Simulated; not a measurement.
Fluorite NiSi2, treated with PBE (PAW).

Numerical settings: plane-wave cutoff 520 eV, 12×12×12 k mesh, Fermi–Dirac smearing 0.1 eV, perturbation theory, force constants from a 4×4×4 q mesh, no spin polarisation, scalar-relativistic PAW data made under PBE.

Quasi-harmonic lattice constant against temperature at zero pressure (zero-point motion included); the last value is withheld.

```
T (K)  lattice constant (Å)
-----  --------------------
300                  5.4690
400                  5.4757
500                  5.4828
600                  5.4903
700                  5.4980
800                       ?
```

Fit a straight line to the rows shown and predict the value at 800 K, and give the mean linear expansion coefficient over the rows shown.

Means: 500 K and 5.48316 Å. Σ(T − T̄)(y − ȳ) = 7.2600 and Σ(T − T̄)² = 100000, so the slope is 7.26e-05 Å/K. Divided by the mean, α = 13.2 × 10⁻⁶/K. At 800 K: 5.48316 + (7.26e-05) × 300 = 5.5049 Å. The run gives 5.5060 Å.

At 300 K the run's own coefficient is 11.7 × 10⁻⁶/K.

Anharmonicity beyond the change of volume is left out, and so is the electrons' share.
